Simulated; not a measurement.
# SnSe (Cmcm, No. 63, 4 atoms in the cell; start COD 9008296; cell measured at 825 K): smallest direct gap on the k points sampled by level of theory

No measured value is used here.

| level (code) | value (eV) | cell (Å³/atom) |
|---|---|---|
| PBEsol | 0.14 | 25.51 |
| r²SCAN | 0.70 | 27.35 |
| r²SCAN+rVV10 | 0.58 | 26.46 |

At these levels the smallest gap is indirect and lower: PBEsol 0.02, r²SCAN 0.42, r²SCAN+rVV10 0.29 eV. Computed values are for a static lattice held in the Cmcm structure, which is SnSe's high-temperature phase; at room temperature SnSe is Pnma. Spin–orbit coupling is included only where a level's name says +SOC; with heavier elements it mostly lowers gaps and can invert bands. Values are at the level's own equilibrium cell. Cutoffs differ between the levels. The program's density-functional and Hartree–Fock values are scalar-relativistic unless marked +SOC, with PAW data made under PBE.

The program is a code for electronic structure.
